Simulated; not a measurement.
Band structure of TiSi2 (P1, 6 atoms in the cell).

```
CELL_PARAMETERS angstrom
      0.00000     4.11752     4.26290
      2.38951     0.00000     4.26290
      2.38951     4.11752     0.00000
ATOMIC_POSITIONS crystal
  Ti 0.48442 0.51945 0.52215
  Ti 0.78251 0.71125 0.71112
  Si 0.81790 0.16895 0.84674
  Si 0.15084 0.87597 0.16891
  Si 0.41899 0.07212 0.44083
  Si 0.09534 0.40225 0.06026
```

Level of theory: LDA (PW92), harder PAW files (source: dft) made with PBE (plane waves).

Settings: basis.ecutwfc = 740 eV; kpoints.mp_grid.grid = 5 5 5; hamiltonian.xc = lda; hamiltonian.pseudopotentials = {kind: paw, source: dft}; scf.occupations.method = fermi_dirac; scf.occupations.width = 0.1 eV; kpoints.band_path.npoints = 6.

The starting cell comes from a database of computed structures (which also holds hypothetical and non-ambient phases and stackings), without a prior relaxation at this level. Its atoms were displaced at random from the sites of space group no. 70. Spin polarisation is off.

Levels in eV from the Fermi level, bands 17 to 24:
```
point     17     18     19     20     21    22    23    24
-----  -----  -----  -----  -----  -----  ----  ----  ----
Γ      -2.30  -1.78  -1.55  -1.28  -0.92  1.91  2.81  2.97
Y      -2.34  -2.01  -0.82  -0.76   1.14  1.29  2.70  2.79
T      -1.07  -0.98  -0.82  -0.21   0.81  1.01  1.65  2.72
Z      -1.78  -1.47  -1.01  -0.88   0.68  0.81  2.81  2.92
X      -1.41  -0.38  -0.03   0.22   0.81  0.96  1.52  2.66
A1     -1.83  -1.58  -1.41  -1.09   1.22  1.41  1.94  2.15
```

Bands cross the Fermi level along this path, so the cell is metallic at this level.

Keys are those of the program.
